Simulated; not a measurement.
**Carrier properties of KNbO₃ under load (space group R-3m)**

Data:

```
KNbO3
1.0
    3.98190    -0.01400    -0.01400
   -0.01400     3.98190    -0.01400
   -0.01400    -0.01400     3.98190
K Nb O
1 1 3
Direct
  0.00000   0.00000   0.00000
  0.50000   0.50000   0.50000
  0.00000   0.50000   0.50000
  0.50000   0.00000   0.50000
  0.50000   0.50000   0.00000
```

Level of theory: PBEsol with spin-orbit coupling, rigid bands (plane waves, PAW). Condition of this run: uniaxial stress along [111] of 2 GPa (compression positive) (the target of the relaxation). How the cell was made: cell and atoms relaxed with PBEsol, then loaded as said.

```yaml
band_gap: 1.48 eV
electron conductivity mass (300 K, dilute): 0.47 mₑ
hole conductivity mass (300 K, dilute): 2.0 mₑ
effective density of states N_c (300 K): 1.9e19 cm⁻³
effective density of states N_v (300 K): 3.7e20 cm⁻³
density_of_states_mass_electrons: 0.84 mₑ
density_of_states_mass_holes: 6.0 mₑ
Seebeck coefficient, n-type 1e19 cm⁻³, 300 K: -347 μV/K
best n-type power factor at 300 K for τ = 10 fs (best axis; densities from 1e16 to 1e21 cm⁻³ tried, whether or not they can be reached): 25 μW/(cm·K²) at 3e20 cm⁻³
Seebeck coefficient, p-type 1e19 cm⁻³, 300 K: 553 μV/K
```

Rigid bands; masses and Seebeck coefficients take one relaxation time τ for all states and one kind of carrier; polarons and phonon drag are left out.
